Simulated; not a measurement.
SrTiO$_{3}$ under load (space group Pm-3m), PBEsol with spin-orbit coupling, rigid bands run with an electronic-structure code. Condition of this run: hydrostatic pressure 2 GPa (the target of the relaxation). Band gap 1.86 eV, N_c = 5.60e19 cm⁻³ and N_v = 2.30e20 cm⁻³ at 300 K, conductivity masses of 0.644 mₑ (electrons) and 1.85 mₑ (holes). Take k_BT = 0.02585 eV.

**Question.** What built-in voltage has an abrupt junction with N_A = 1e16 and N_D = 1e18 cm⁻³, all dopants ionised?

**Answer.** V_bi = E_g/e − (k_BT/e) ln(N_c N_v/(N_A N_D)) = 1.86 − 0.02585 × 14.07 = 1.50 V, for the computed gap.

**Question.** A film of it is 8 nm thick. Estimate the confinement energies in an infinite well.

**Answer.** ħ²π²/(2m t²) = 0.376 eV·nm²/(m/mₑ × t²) gives 9.12 meV for electrons and 3.18 meV for holes, so the gap would widen to about 1.87 eV. Finite barriers and nonparabolic bands lower this, and with several valleys or bands the heaviest mass along the normal sets the lowest level, not this average.

**Question.** What thermal injection velocity √(2k_BT/πm) limits a ballistic channel?

**Answer.** 6.70e6 cm/s for electrons and 3.96e6 cm/s for holes, a ratio of √(m_h/m_e) = 1.69, for dilute carriers.

Rigid bands with the computed gap; masses take one relaxation time for all states.
